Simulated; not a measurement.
Starting geometry of a relaxation of a model of amorphous Si20O46 on hcp Ru (0001), as a machine-learned potential (CHGNet) left it. It is a model cell: composition and starting density were chosen by hand.

```yaml
crystal:
  lattice:
    - [8.16420, 0.00000, 0.00000]
    - [0.00000, 9.42721, 0.00000]
    - [0.00000, 0.00000, 21.21948]
  atoms:
    - { symbol: Ru, position: [0.17982, 0.06971, 0.01020] }
    - { symbol: Ru, position: [0.01428, 0.33408, 0.01616] }
    - { symbol: Ru, position: [0.15274, 0.58974, 0.01668] }
    - { symbol: Ru, position: [0.00638, 0.83212, 0.01401] }
    - { symbol: Ru, position: [0.49990, 0.08608, 0.01134] }
    - { symbol: Ru, position: [0.33729, 0.33875, 0.02154] }
    - { symbol: Ru, position: [0.49904, 0.56983, 0.01290] }
    - { symbol: Ru, position: [0.35330, 0.83097, 0.01971] }
    - { symbol: Ru, position: [0.82327, 0.07846, 0.01539] }
    - { symbol: Ru, position: [0.67729, 0.34137, 0.00681] }
    - { symbol: Ru, position: [0.82716, 0.58026, 0.01921] }
    - { symbol: Ru, position: [0.66655, 0.82864, 0.01725] }
    - { symbol: Ru, position: [0.99979, 0.16515, 0.11059] }
    - { symbol: Ru, position: [0.16872, 0.42119, 0.11820] }
    - { symbol: Ru, position: [0.99270, 0.67162, 0.11766] }
    - { symbol: Ru, position: [0.16926, 0.91627, 0.11446] }
    - { symbol: Ru, position: [0.32524, 0.16637, 0.11386] }
    - { symbol: Ru, position: [0.50906, 0.41610, 0.11639] }
    - { symbol: Ru, position: [0.33100, 0.66246, 0.11237] }
    - { symbol: Ru, position: [0.50868, 0.92220, 0.11642] }
    - { symbol: Ru, position: [0.65939, 0.17402, 0.11100] }
    - { symbol: Ru, position: [0.83382, 0.41357, 0.11418] }
    - { symbol: Ru, position: [0.65783, 0.66854, 0.11445] }
    - { symbol: Ru, position: [0.83889, 0.91769, 0.11588] }
    - { symbol: Ru, position: [0.15792, 0.08144, 0.21680] }
    - { symbol: Ru, position: [0.00253, 0.33213, 0.21660] }
    - { symbol: Ru, position: [0.16291, 0.58804, 0.21953] }
    - { symbol: Ru, position: [0.00624, 0.83784, 0.22227] }
    - { symbol: Ru, position: [0.49547, 0.08996, 0.21719] }
    - { symbol: Ru, position: [0.33595, 0.33494, 0.22007] }
    - { symbol: Ru, position: [0.49562, 0.58853, 0.21824] }
    - { symbol: Ru, position: [0.33588, 0.83570, 0.21431] }
    - { symbol: Ru, position: [0.82322, 0.08654, 0.21386] }
    - { symbol: Ru, position: [0.66992, 0.33485, 0.22178] }
    - { symbol: Ru, position: [0.82890, 0.58307, 0.21654] }
    - { symbol: Ru, position: [0.67584, 0.83258, 0.21998] }
    - { symbol: Ru, position: [0.99112, 0.16536, 0.31405] }
    - { symbol: Ru, position: [0.15726, 0.42434, 0.31782] }
    - { symbol: Ru, position: [0.98555, 0.67329, 0.31676] }
    - { symbol: Ru, position: [0.18579, 0.92022, 0.32420] }
    - { symbol: Ru, position: [0.32082, 0.16983, 0.31662] }
    - { symbol: Ru, position: [0.49650, 0.42760, 0.31814] }
    - { symbol: Ru, position: [0.32704, 0.67739, 0.31484] }
    - { symbol: Ru, position: [0.50373, 0.92145, 0.31145] }
    - { symbol: Ru, position: [0.65458, 0.16919, 0.31880] }
    - { symbol: Ru, position: [0.83487, 0.41978, 0.31920] }
    - { symbol: Ru, position: [0.66780, 0.66962, 0.31786] }
    - { symbol: Ru, position: [0.84261, 0.92812, 0.31986] }
    - { symbol: Si, position: [0.64476, 0.76484, 0.58685] }
    - { symbol: Si, position: [0.33567, 0.04164, 0.86094] }
    - { symbol: Si, position: [0.32510, 0.13308, 0.58601] }
    - { symbol: Si, position: [0.35427, 0.41974, 0.66153] }
    - { symbol: Si, position: [0.68432, 0.18558, 0.56226] }
    - { symbol: Si, position: [0.78088, 0.99664, 0.67410] }
    - { symbol: Si, position: [0.15139, 0.90471, 0.66313] }
    - { symbol: Si, position: [0.84628, 0.81295, 0.46806] }
    - { symbol: Si, position: [0.13304, 0.03888, 0.46247] }
    - { symbol: Si, position: [0.13344, 0.70259, 0.77025] }
    - { symbol: Si, position: [0.26534, 0.67534, 0.58268] }
    - { symbol: Si, position: [0.70698, 0.46516, 0.62681] }
    - { symbol: Si, position: [0.06996, 0.54434, 0.47270] }
    - { symbol: Si, position: [0.98282, 0.89200, 0.86319] }
    - { symbol: Si, position: [0.68040, 0.38899, 0.85025] }
    - { symbol: Si, position: [0.67581, 0.06131, 0.81472] }
    - { symbol: Si, position: [0.20655, 0.29169, 0.78644] }
    - { symbol: Si, position: [0.90181, 0.28313, 0.46023] }
    - { symbol: Si, position: [0.32801, 0.52593, 0.86465] }
    - { symbol: Si, position: [0.92401, 0.43272, 0.74190] }
    - { symbol: O, position: [0.99882, 0.16059, 0.95844] }
    - { symbol: O, position: [0.78967, 0.16628, 0.49799] }
    - { symbol: O, position: [0.63799, 0.22737, 0.82832] }
    - { symbol: O, position: [0.27886, 0.65601, 0.81813] }
    - { symbol: O, position: [0.30977, 0.58608, 0.93713] }
    - { symbol: O, position: [0.22368, 0.81062, 0.72121] }
    - { symbol: O, position: [0.71407, 0.84163, 0.52410] }
    - { symbol: O, position: [0.04038, 0.17601, 0.42668] }
    - { symbol: O, position: [0.00610, 0.39408, 0.50500] }
    - { symbol: O, position: [0.05081, 0.56467, 0.73783] }
    - { symbol: O, position: [0.67428, 0.86352, 0.64834] }
    - { symbol: O, position: [0.69408, 0.04334, 0.73920] }
    - { symbol: O, position: [0.66856, 0.35677, 0.56925] }
    - { symbol: O, position: [0.48074, 0.25768, 0.37800] }
    - { symbol: O, position: [0.74808, 0.61927, 0.59745] }
    - { symbol: O, position: [0.31916, 0.29599, 0.61003] }
    - { symbol: O, position: [0.28197, 0.13697, 0.79971] }
    - { symbol: O, position: [0.21051, 0.38860, 0.85077] }
    - { symbol: O, position: [0.00143, 0.91675, 0.47986] }
    - { symbol: O, position: [0.78124, 0.12457, 0.62295] }
    - { symbol: O, position: [0.97914, 0.78080, 0.80437] }
    - { symbol: O, position: [0.51492, 0.97070, 0.84065] }
    - { symbol: O, position: [0.31315, 0.36699, 0.73188] }
    - { symbol: O, position: [0.54241, 0.47210, 0.66911] }
    - { symbol: O, position: [0.15278, 0.51727, 0.40446] }
    - { symbol: O, position: [0.01765, 0.28522, 0.76184] }
    - { symbol: O, position: [0.97244, 0.95939, 0.68469] }
    - { symbol: O, position: [0.27756, 0.03340, 0.64625] }
    - { symbol: O, position: [0.84899, 0.01677, 0.84794] }
    - { symbol: O, position: [0.51587, 0.48484, 0.85147] }
    - { symbol: O, position: [0.92561, 0.80549, 0.92564] }
    - { symbol: O, position: [0.21658, 0.61210, 0.51473] }
    - { symbol: O, position: [0.24973, 0.55421, 0.63658] }
    - { symbol: O, position: [0.50831, 0.10517, 0.55779] }
    - { symbol: O, position: [0.35808, 0.13512, 0.92562] }
    - { symbol: O, position: [0.85503, 0.41018, 0.67098] }
    - { symbol: O, position: [0.13821, 0.80209, 0.60126] }
    - { symbol: O, position: [0.74829, 0.84629, 0.40245] }
    - { symbol: O, position: [0.78833, 0.46624, 0.79528] }
    - { symbol: O, position: [0.76811, 0.38749, 0.91890] }
    - { symbol: O, position: [0.26940, 0.97705, 0.41459] }
    - { symbol: O, position: [0.45061, 0.73641, 0.57831] }
    - { symbol: O, position: [0.91126, 0.64990, 0.47102] }
    - { symbol: O, position: [0.79793, 0.37652, 0.41122] }
    - { symbol: O, position: [0.19882, 0.10524, 0.52860] }
    - { symbol: O, position: [0.17652, 0.93766, 0.87083] }
```

Method: PBE, scalar-relativistic without spin-orbit coupling (plane waves to 420 eV, PAW). Sampling: a 2×2×1 Γ-centred mesh; Fermi-Dirac width 0.1 eV; no spin polarisation. The cell may change along c alone.

Neighbours within Ru-Ru 3.21 Å, Ru-Si 2.83 Å, Ru-O 2.33 Å, Si-Si 2.60 Å, Si-O 1.90 Å, O-O 1.58 Å count as bonded. Two cations that share two anions don't count as bonded, nor two that share one unless they lie closer than Ru-Ru 3.12 Å, Ru-Si 2.75 Å, Si-Si 2.38 Å.

Q: What does the relaxation do?

A: The energy falls by 29 meV/atom in 11 steps, and the largest force component goes from 1.35 to 0.028 eV/Å. The calculation finished and met its thresholds. The volume changes by +0.3 %, to 1637.6 Å³ (the energy change holds a step of up to some meV/atom where a fresh plane-wave basis is taken at the new cell). Stress components of up to 0.7 GPa stay. Mean coordination at one set of cut-offs (metal atoms count anions alone where O, N, F or Cl are present; crystal and film together): Ru 0.31 to 0.42, Si 4.00 to 4.00, O 2.07 to 2.17.

Q: Which 6 atoms move most, and how (Å, apart from the cell's own change and a common shift)?

A: 
| atom | dx | dy | dz |
|---|---|---|---|
| O107 | 0.15 | 0.34 | 0.34 |
| O93 | -0.08 | 0.39 | -0.29 |
| O85 | 0.02 | 0.36 | 0.25 |
| O104 | -0.17 | 0.24 | 0.31 |
| O108 | -0.06 | 0.27 | 0.31 |
| O77 | 0.24 | 0.08 | -0.32 |
